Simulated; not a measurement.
A geometry from early in the relaxation of a constructed model of the (0001) surface of hcp Co, ferromagnetic, (√3x√3)R30° layer of Sb, one a cell, on the site that continues the host's stacking (bottom of the slab: a bare face, its two planes held).

```xyz
19
Lattice="3.7394 2.1589 0.0000 -3.7394 2.1589 0.0000 0.0000 0.0000 28.5000" Properties=species:S:1:pos:R:3 pbc="T T T"
Co     1.2465     0.7196     8.0259
Co     0.0000     2.8786     8.0259
Co    -1.2465     0.7196     8.0259
Co     0.0000     1.4393    10.0422
Co     2.4929     1.4393    10.0422
Co    -2.4929     1.4393    10.0422
Co     1.2465     0.7196    12.0585
Co     0.0000     2.8786    12.0585
Co    -1.2465     0.7196    12.0585
Co     0.0000     1.4393    14.0748
Co     2.4929     1.4393    14.0748
Co    -2.4929     1.4393    14.0748
Co     1.2465     0.7196    16.0911
Co     0.0000     2.8786    16.0911
Co    -1.2465     0.7196    16.0911
Co     0.0000     1.4393    18.1074
Co     2.4929     1.4393    18.1074
Co    -2.4929     1.4393    18.1074
Sb     1.2465     0.7196    20.4741
```

Slab: 19 atoms, 12.4 Å thick at the start with caps and adatoms (thin: gaps and levels are the slab's own); k 10x10x1, smearing 0.1 eV, dipole-corrected; one frame; symmetry of the start imposed; spin-polarised, no spin-orbit, no U.

Question: Which of the free atoms feel forces over three tenths of the largest in PBE, and what are they? Held atoms (counted from 1): 1, 2, 3, 4, 5, 6.

Answer: 

| atom | Fx (eV/Å) | Fy | Fz |
|---|---|---|---|
| Sb19 | 0.00 | 0.00 | -1.86 |
